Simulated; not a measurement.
Start of a relaxation of (Ga,In)As alloy cell GaInAs2 (wurtzite start), prepared with a machine-learned potential:

```xyz
16
Lattice="8.4297 0.0000 0.0000 0.0000 7.2991 0.0000 0.0000 0.0000 6.9376" Properties=species:S:1:pos:R:3 pbc="T T T"
In     0.0000     2.4242     0.0134
In     4.2149     2.4242     0.0134
Ga     2.1074     6.0906     0.0125
Ga     6.3223     6.0906     0.0125
Ga     2.1074     1.2085     3.4813
Ga     6.3223     1.2085     3.4813
In     4.2149     4.8749     3.4822
In     0.0000     4.8749     3.4822
As     0.0000     2.3218     2.6832
As     4.2149     2.3218     2.6832
As     2.1074     6.1996     2.5079
As     6.3223     6.1996     2.5079
As     2.1074     1.0995     5.9767
As     6.3223     1.0995     5.9767
As     4.2149     4.9773     6.1520
As     0.0000     4.9773     6.1520
```

Level of theory: PBE (plane waves to 420 eV, PAW). No spin–orbit coupling. Its k-point mesh 3×4×4, Fermi–Dirac width 0.01 eV.

Held fixed: nothing of the cell; free forces relaxed under 0.03 eV/Å.

Task: What does it relax into, and how much energy is released?

Result: The energy falls by 0.026 eV, and the end has space group Pmc2_1, which the start had and the run cannot lower.

```xyz
16
Lattice="8.3955 0.0000 0.0000 0.0000 7.3048 0.0000 0.0000 0.0000 6.9277" Properties=species:S:1:pos:R:3 pbc="T T T"
In     0.0000     2.4076     0.0109
In     4.1978     2.4076     0.0109
Ga     2.0989     6.1182     0.0047
Ga     6.2966     6.1182     0.0047
Ga     2.0989     1.1866     3.4686
Ga     6.2966     1.1866     3.4686
In     4.1978     4.8973     3.4747
In     0.0000     4.8973     3.4747
As     0.0000     2.3416     2.6889
As     4.1978     2.3416     2.6889
As     2.0989     6.1942     2.5051
As     6.2966     6.1942     2.5051
As     2.0989     1.1106     5.9689
As     6.2966     1.1106     5.9689
As     4.1978     4.9632     6.1528
As     0.0000     4.9632     6.1528
```
